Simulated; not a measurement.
A 95-atom cell of S vacancy in bulk 2H MoS2, charge −1, off equilibrium (a step of a relaxation). Level of theory: PBE-D3(BJ), PAW (plane waves to 420 eV). 2×2×2 Γ-centred k-points, spin-polarised from a moment of 1 μB. The relaxation began from the geometry relaxed at the charge before, with small random moves.

```
95
Lattice="12.597 0.000 0.000 -6.299 10.910 0.000 0.000 0.000 12.089" Properties=species:S:1:pos:R:3 pbc="T T T"
Mo    -0.012     1.812     3.025
Mo     1.510     0.849     9.123
S      0.011     1.861    10.664
S      1.569     0.900     1.467
S      1.562     0.899     4.593
Mo    -1.580     4.551     3.026
Mo    -0.050     3.691     9.149
S     -1.561     4.506     7.490
S     -1.621     4.585    10.669
S     -0.007     3.635     1.463
S     -0.015     3.631     4.593
Mo    -3.156     7.272     3.031
Mo    -1.581     6.367     9.052
S     -3.166     7.270     7.481
S     -3.158     7.282    10.614
S     -1.583     6.366     1.460
S     -1.581     6.362     4.599
Mo    -4.730     9.992     3.029
Mo    -3.172     9.097     9.044
S     -4.792    10.034     7.482
S     -4.712     9.971    10.669
S     -3.156     9.089     1.461
S     -3.158     9.090     4.600
Mo     3.140     1.815     3.030
Mo     4.707     0.924     9.057
S      3.046     1.805     7.529
S      3.128     1.808    10.637
S      4.718     0.906     1.467
S      4.715     0.906     4.594
Mo     1.564     4.548     3.033
Mo     3.137     3.631     9.069
S      1.525     4.491     7.529
S      1.586     4.566    10.651
S      3.140     3.635     1.466
S      3.143     3.635     4.595
Mo    -0.009     7.271     3.030
Mo     1.567     6.365     9.061
S     -0.003     7.263     7.485
S     -0.009     7.288    10.607
S      1.569     6.368     1.464
S      1.568     6.367     4.597
Mo    -1.582     9.994     3.030
Mo    -0.007     9.100     9.036
S     -1.597    10.019     7.484
S     -1.586    10.003    10.598
S     -0.006     9.088     1.462
S     -0.007     9.087     4.598
Mo     6.295     1.819     3.032
Mo     7.886     0.919     9.043
S      6.294     1.831     7.488
S      6.302     1.815    10.612
S      7.868     0.907     1.463
S      7.872     0.908     4.599
Mo     4.717     4.543     3.030
Mo     6.294     3.643     9.059
S      4.714     4.545     7.496
S      4.717     4.548    10.629
S      6.294     3.637     1.464
S      6.294     3.639     4.597
Mo     3.148     7.273     3.032
Mo     4.724     6.364     9.059
S      3.155     7.263     7.487
S      3.149     7.279    10.614
S      4.720     6.362     1.464
S      4.719     6.359     4.598
Mo     1.565    10.000     3.030
Mo     3.175     9.100     9.040
S      1.588    10.009     7.482
S      1.581    10.004    10.590
S      3.137     9.088     1.463
S      3.144     9.095     4.596
Mo     9.443     1.821     3.030
Mo    11.122     0.909     9.091
S      9.550     1.807     7.519
S      9.480     1.802    10.611
S     11.011     0.904     1.458
S     11.016     0.901     4.596
Mo     7.870     4.546     3.030
Mo     9.457     3.636     9.062
S      7.875     4.548     7.498
S      7.876     4.551    10.622
S      9.444     3.640     1.461
S      9.448     3.641     4.596
Mo     6.295     7.267     3.032
Mo     7.864     6.371     9.054
S      6.293     7.266     7.483
S      6.295     7.247    10.646
S      7.869     6.362     1.461
S      7.870     6.361     4.601
Mo     4.720     9.993     3.025
Mo     6.324     9.062     9.079
S      4.811    10.038     7.504
S      4.742    10.001    10.626
S      6.297     9.082     1.463
S      6.293     9.090     4.597
```

Question: Which atoms (counted from 1) feel the largest forces, and how much energy is released by the end of this relaxation?

Answer: 
```tsv
atom	Fx	Fy	Fz	size (eV/Å)
Mo7	0.30	-0.67	-0.05	0.74
Mo2	-0.05	0.49	0.04	0.50
Mo91	-0.29	0.40	-0.01	0.49
Mo31	-0.29	0.03	0.03	0.29
Mo13	-0.27	-0.01	-0.05	0.28
```
Relaxation lowers the energy by 0.083 eV.
